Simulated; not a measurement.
The reference is Al$_{2}$CdS$_{4}$ (space group I-4, No. 82; a = 5.5213 Å, c = 10.1538 Å). Axes: x, y, z lie along a, b, c of the conventional cell.

Calculations: PBEsol (plane waves to 420 eV, PAW, no spin-orbit coupling).

Strains are applied to the cell and any free atomic positions relax.

One change was made to it. Results:

| quantity | base | after |
|---|---|---|
| band gap | 2.82 eV | 2.84 eV |
| pressure (mean of the normal stresses, compression positive) | 0.00 GPa | 0.31 GPa |
| electron mass | 0.36 mₑ along c, 0.23 mₑ across (at Γ) | 0.39 mₑ along z, 0.23 mₑ across (at Γ) |

### Question
Name the change that was made.
(A) uniaxial strain ε_zz = −3.00 %
(B) uniaxial strain ε_zz = −2.25 %
(C) uniaxial strain ε_zz = −1.50 %
(D) uniaxial strain ε_zz = −0.75 %

### Answer
D, uniaxial strain ε_zz = −0.75 %. For comparison, the electron mass in the other runs: uniaxial strain ε_zz = −1.50 % gives 0.42 mₑ along z, 0.23 mₑ across (at Γ); uniaxial strain ε_zz = −2.25 % gives 0.46 mₑ along z, 0.23 mₑ across (at Γ); uniaxial strain ε_zz = −3.00 % gives 0.52 mₑ along z, 0.23 mₑ across (at Γ).

Effective masses come from finite differences of ±0.01 Å⁻¹. Whether these cells are dynamically stable was not tested.

The program is a quantum-chemistry and plane-wave code.
